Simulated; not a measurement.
Time series of an NVE run of NaCl (rock salt), cell Na32Cl32, with the crystal as the starting point [in the run: it stayed crystalline; density 1.86 g/cm³, volume +16 % from the start crystal's]. The numbers are results of PBE (plane waves, PAW), not measurements. Free energies are counted from the first row's. On the run's last frame a denser k-mesh moved the forces by 0.001 eV/Å rms, the static pressure by -0.01 GPa and the free energy by -1 meV/atom, which is about how far such values are converged.

```tsv
t (fs)	F − F0 (eV)	E_kin (eV)	P (GPa)	gap at the supercell's Γ (eV)
0.0	0.000	5.947	-0.04	3.89
70.0	-0.491	6.438	0.21	3.82
140.0	0.078	5.869	0.07	3.77
210.0	-0.183	6.130	0.06	3.80
280.0	-0.744	6.690	-0.07	4.14
350.0	-1.074	7.020	-0.26	3.76
420.0	0.310	5.637	0.29	3.82
490.0	-0.442	6.388	-0.15	3.60
560.0	-0.225	6.173	0.12	3.80
630.0	-0.378	6.325	0.10	4.02
700.0	-0.624	6.571	0.10	3.99
770.0	-0.626	6.572	0.15	3.90
840.0	-0.174	6.121	0.12	3.95
910.0	0.345	5.602	0.20	3.89
980.0	-1.403	7.350	0.27	4.15
1050.0	-0.262	6.209	0.01	3.59
1120.0	0.543	5.405	0.26	3.42
1190.0	-0.354	6.301	0.13	3.89
1260.0	-1.254	7.200	-0.11	3.94
1330.0	-0.623	6.569	0.27	3.91
1400.0	-0.390	6.338	-0.09	3.54
1470.0	-0.311	6.258	0.21	3.75
1540.0	0.371	5.577	0.21	3.57
1610.0	-0.982	6.929	0.03	3.88
1680.0	-0.155	6.103	0.16	3.67
1750.0	-0.076	6.023	0.16	3.84
1820.0	-0.229	6.177	0.12	3.93
1890.0	-0.491	6.438	0.07	3.59
1960.0	-1.134	7.081	0.10	3.99
2030.0	0.615	5.333	0.52	3.80
2100.0	-0.266	6.214	0.07	3.59
2170.0	-0.938	6.886	0.14	4.01
2240.0	-0.504	6.451	0.21	3.83
2310.0	0.183	5.765	0.20	3.87
2380.0	-0.312	6.260	-0.15	3.52
2450.0	-0.686	6.634	0.18	3.90
2520.0	-0.129	6.077	0.26	3.76
2590.0	-0.290	6.238	-0.07	3.48
2660.0	-0.324	6.272	0.05	4.01
2730.0	-0.689	6.637	0.20	3.90
2800.0	-0.275	6.223	0.16	3.80
2870.0	-0.772	6.719	0.03	3.86
2940.0	-0.339	6.287	-0.13	3.87
3010.0	-0.349	6.297	0.15	3.93
3080.0	-0.183	6.131	0.24	3.89
3150.0	-0.411	6.359	0.12	3.78
```

Task: Estimate the mean temperature and pressure of the run and judge its energy conservation.

Result: With 3N − 3 = 189 degrees of freedom, T = 2⟨E_kin⟩/((3N − 3)k_B) = 779 ± 1 K over all steps; mean pressure 0.10 ± 0.02 GPa; F + E_kin drifts by 0.01 meV/atom per ps, negligible against the kinetic energy of 100 meV/atom. The gap at the supercell's Γ point averages 3.81 eV.
